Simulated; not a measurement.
# Element substitutions in AlP

The reference is AlP in the zinc blende structure (space group F-43m, No. 216).

```xyz
2
Lattice="0.0000 2.7353 2.7353 2.7353 0.0000 2.7353 2.7353 2.7353 0.0000" Properties=species:S:1:pos:R:3 pbc="T T T"
P      1.3676     1.3676     1.3676
Al     0.0000     0.0000     0.0000
```

Each row replaces one element on all its sites; cell and atoms are relaxed.

Level of theory: PBEsol, PAW, 420 eV (no spin-orbit coupling).

| case | density | shortest interatomic distance |
|---|---|---|
| base | 2.35 g/cm³ | 2.369 Å |
| P → Hg | 6.91 g/cm³ | 2.609 Å |
| Al → Bi | 6.06 g/cm³ | 2.774 Å |
| P → C | 2.61 g/cm³ | 2.005 Å |
| Al → Na | 1.41 g/cm³ | 2.741 Å |

Whether these cells are dynamically stable was not tested. As relaxed here, AlHg, BiP, AlC and NaP are hypothetical phases, not in the database extracts checked. The final runs are not spin-polarised. An odd electron count without spin: AlHg and AlC.
